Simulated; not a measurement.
Impurities on the Al site of spinel MgAl2O4. The host's PBE gap is 5.14 eV, and levels are counted from its valence-band maximum (VBM). Formation energies aren't given (dashes); "not settled" covers levels within 0.1 eV of a band edge and carriers that are partly localised.

These are PBE, PAW (plane waves to 420 eV) values and carry that method's errors. Cell and caveats: 56-site cell; 2×2×2 Γ-centred k-points; charged states image-corrected; no spin–orbit coupling; no Hubbard U; corrections pass 1 eV, so highly charged states may be off by several tenths; flagged in the runs: for some of the defects a doubtful potential alignment, a host whose relaxation on this sampling wasn't shown to rest, a strain field that reaches the edge of the cell.

| impurity | neighbours in the neutral state (Å) | moment (μB) | E_f of the neutral state (eV; limit and bounding phases) | levels above the VBM (eV) |
|---|---|---|---|---|
| Nb | O 2.10, O 2.10, O 2.10, O 2.10, O 2.17, O 2.17 | 2.0 | – | (+2/+1) 2.50; (+1/0) 3.58; (0/−1) 4.63 |
| Ga | O 2.00, O 2.00, O 2.00, O 2.00, O 2.00, O 2.00 | not spin-polarised | – | none in the gap |
| Co | O 1.96, O 1.96, O 1.96, O 1.96, O 1.96, O 1.96 | not spin-polarised | – | (+1/0) 0.88; (0/−1) 3.71; (−1/−2) 4.81 |
| Hf | O 2.08, O 2.08, O 2.14, O 2.14, O 2.14, O 2.14 | fractional | – | not settled |
| Cr | O 2.00, O 2.00, O 2.00, O 2.00, O 2.00, O 2.00 | 3.0 | – | (+1/0) 1.21 |
| Ta | O 2.09, O 2.09, O 2.09, O 2.09, O 2.17, O 2.17 | 2.0 | – | (+2/+1) 3.21; (+1/0) 4.17 |
| Y | O 2.19, O 2.19, O 2.19, O 2.19, O 2.19, O 2.19 | not spin-polarised | – | none in the gap |

Deep levels: Nb, Co, Cr, Ta. Shallow donors: none. Shallow acceptors: none. No level in the gap: Ga, Y. Not decided here: Hf.
